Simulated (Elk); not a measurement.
## Worked example: self-consistent single point of CdGa2Te4 (I-4, 7 atoms in the cell) in Elk

Level of theory: LDA (PW92), all-electron FP-LAPW, Elk's shipped species files, default APW+lo basis in Elk.

Input:

```
tasks
  0

xctype
  3

rgkmax
  7.0

rmtscf
  0.92

stype
  0

swidth
  0.0001

avec
   -5.7810426016    5.7810426016   11.0726801519
    5.7810426016   -5.7810426016   11.0726801519
    5.7810426016    5.7810426016  -11.0726801519

atoms
  3   : nspecies
  'Cd.in'   : spfname
  1   : natoms; atposl, bfcmt below
  0.0000000000  0.0000000000  0.0000000000    0.0 0.0 0.0
  'Ga.in'   : spfname
  2   : natoms; atposl, bfcmt below
  0.2500000000  0.7500000000  0.5000000000    0.0 0.0 0.0
  0.5000000000  0.5000000000  0.0000000000    0.0 0.0 0.0
  'Te.in'   : spfname
  4   : natoms; atposl, bfcmt below
  0.1179700000  0.5895300000  0.9819400000    0.0 0.0 0.0
  0.4104700000  0.3924100000  0.5284400000    0.0 0.0 0.0
  0.6075900000  0.1360300000  0.0180600000    0.0 0.0 0.0
  0.8639700000  0.8820300000  0.4715600000    0.0 0.0 0.0

ngridk
  3 3 3
```

Output, abridged:

```
│ Elk code version 10.2.4 │

All units are atomic (Hartree, Bohr, etc.)

│ Ground-state run starting from atomic densities │

Lattice vectors :
  -5.781042602       5.781042602       11.07268015
   5.781042602      -5.781042602       11.07268015
   5.781042602       5.781042602      -11.07268015

Unit cell volume      :    1480.215971
Brillouin zone volume :   0.1675770416

Muffin-tin inner radius fraction :   0.1000000000E-01

Nuclei treated as point charges

Species :    1 (Cd)
 parameters loaded from : Cd.in
 name : cadmium
 nuclear charge    :   -48.00000000
 electronic charge :    48.00000000
 atomic mass :    204912.7175
 muffin-tin radius :    2.392000000
 number of radial points in muffin-tin :    597
 atomic positions (lattice), magnetic fields (Cartesian) :
   1 :   0.00000000  0.00000000  0.00000000    0.00000000  0.00000000  0.00000000

Species :    2 (Ga)
 parameters loaded from : Ga.in
 name : gallium
 nuclear charge    :   -31.00000000
 electronic charge :    31.00000000
 atomic mass :    127097.2538
 muffin-tin radius :    2.208000000
 number of radial points in muffin-tin :    497
 atomic positions (lattice), magnetic fields (Cartesian) :
   1 :   0.25000000  0.75000000  0.50000000    0.00000000  0.00000000  0.00000000
   2 :   0.50000000  0.50000000  0.00000000    0.00000000  0.00000000  0.00000000

Species :    3 (Te)
 parameters loaded from : Te.in
 name : tellurium
 nuclear charge    :   -52.00000000
 electronic charge :    52.00000000
 atomic mass :    232600.5707
 muffin-tin radius :    2.392000000
 number of radial points in muffin-tin :    597
 atomic positions (lattice), magnetic fields (Cartesian) :
   1 :   0.11797000  0.58953000  0.98194000    0.00000000  0.00000000  0.00000000
   2 :   0.41047000  0.39241000  0.52844000    0.00000000  0.00000000  0.00000000
   3 :   0.60759000  0.13603000  0.01806000    0.00000000  0.00000000  0.00000000
   [... lines left out ...]
Maximum |G| for potential and density :    12.00000000
 potential will be trimmed for |G| > 2 gkmax
Constant for pseudocharge density :    7
Radial integration step length :    4

G-vector grid sizes :     54    54    54
Number of G-vectors :    43203

Maximum angular momentum used for
 APW functions                      :    8
 outer part of muffin-tin           :    6
 inner part of muffin-tin           :    1

Total nuclear charge    :   -318.0000000
Total core charge       :    210.0000000
Total valence charge    :    108.0000000
Total excess charge     :    0.000000000
Total electronic charge :    318.0000000

Effective Wigner radius, rₛ :    1.035785401

Number of empty states         :   28
Total number of valence states :   82
Total number of core states    :  210

Total number of local-orbitals :  105

Exchange-correlation functional :      3     0     0
 Perdew-Wang/Ceperley-Alder, Phys. Rev. B 45, 13244 (1992)
 gradient requirement :    0
 local density approximation (LDA)

Smearing type :    0
 Gaussian
Smearing width :   0.1000000000E-03
Effective electronic temperature (K) :    31.57750248

Mixing type :    3
 Broyden mixing, J. Phys. A: Math. Gen. 17, L317 (1984)

Kohn-Sham potential initialised from atomic data
│ Self-consistent loop started │
│ Loop number : 1 │
 total energy                :     -36654.8642735
│ Loop number : 2 │
 total energy                :     -36654.8944019
RMS change in Kohn-Sham potential (target) :   0.7850535095E-01 (  0.1000000000E-05)
Absolute change in total energy (target)   :   0.3012837908E-01 (  0.1000000000E-03)
│ Loop number : 3 │
 total energy                :     -36654.5405045
RMS change in Kohn-Sham potential (target) :   0.7499075338E-01 (  0.1000000000E-05)
Absolute change in total energy (target)   :   0.3463653062     (  0.1000000000E-03)
│ Loop number : 4 │
 total energy                :     -36651.6572817
RMS change in Kohn-Sham potential (target) :   0.6244463524E-01 (  0.1000000000E-05)
Absolute change in total energy (target)   :    2.969814108     (  0.1000000000E-03)
│ Loop number : 5 │
 total energy                :     -36643.9330271
RMS change in Kohn-Sham potential (target) :   0.2667951705E-01 (  0.1000000000E-05)
Absolute change in total energy (target)   :    8.466708149     (  0.1000000000E-03)
   [... lines left out ...]
Absolute change in total energy (target)   :   0.1172951737E-01 (  0.1000000000E-03)
│ Loop number : 12 │
 total energy                :     -36638.8754084
RMS change in Kohn-Sham potential (target) :   0.1860159337E-05 (  0.1000000000E-05)
Absolute change in total energy (target)   :   0.4889667034E-02 (  0.1000000000E-03)
│ Loop number : 13 │
 total energy                :     -36638.8753378
RMS change in Kohn-Sham potential (target) :   0.4378795355E-06 (  0.1000000000E-05)
Absolute change in total energy (target)   :   0.1293006237E-02 (  0.1000000000E-03)
│ Loop number : 14 │
 total energy                :     -36638.8754132
RMS change in Kohn-Sham potential (target) :   0.2530284673E-06 (  0.1000000000E-05)
Absolute change in total energy (target)   :   0.2478460592E-03 (  0.1000000000E-03)
│ Loop number : 15 │
 total energy                :     -36638.8754447
RMS change in Kohn-Sham potential (target) :   0.5793917903E-07 (  0.1000000000E-05)
Absolute change in total energy (target)   :   0.3051129170E-04 (  0.1000000000E-03)
Convergence targets achieved

│ Loop number : 16 │

Energies :
 Fermi                       :     0.140256796096
 sum of eigenvalues          :     -22100.2749001
 electron kinetic            :      38538.4501694
 core electron kinetic       :      37406.7949622
 Coulomb                     :     -74199.9569808
 Coulomb potential           :     -59342.7835957
 nuclear-nuclear             :     -2941.99370072
 electron-nuclear            :     -83173.1429644
 Hartree                     :      11915.1796843
 Madelung                    :     -44528.5651829
 xc potential                :     -1295.94147378
 exchange                    :     -947.255160340
 correlation                 :     -30.1134693250
 total energy                :     -36638.8754411

Density of states at Fermi energy :   0.8770234034E-05
 (states/Hartree/unit cell)

Estimated indirect band gap :   0.4078365326E-01
 from k-point      1 to k-point      1
Estimated direct band gap   :   0.4078365326E-01
 at k-point      1

Charges :
 core                        :    210.0000000
 valence                     :    108.0000000
 interstitial                :    15.74007756
 muffin-tins (core leakage)
  species :    1 (Cd)
   atom    1                 :    46.20868932     (  0.7472768352E-03)
  species :    2 (Ga)
   atom    1                 :    29.26994994     (  0.2110354414E-02)
   atom    2                 :    29.27831233     (  0.2112190050E-02)
  species :    3 (Te)
   atom    1                 :    49.37574271     (  0.1306427786E-02)
   atom    2                 :    49.37574271     (  0.1306427786E-02)
   atom    3                 :    49.37574271     (  0.1306427786E-02)
   atom    4                 :    49.37574271     (  0.1306427786E-02)
 total in muffin-tins        :    302.2599224
 total calculated charge     :    317.9761416
 total charge                :    318.0000000
 error                       :   0.2385841337E-01

│ Self-consistent loop stopped │
```

The run converged in 16 iterations. The count includes the last loop, which Elk runs after its targets are met.

The starting cell comes from a database of computed structures (which also holds hypothetical and non-ambient phases and stackings), without a prior relaxation at this level. Its lattice was rescaled by a random factor within 2.5 % of one. Spin-orbit coupling is off. Values depend on the basis (sphere radii, cutoffs, local orbitals), which need not be converged.
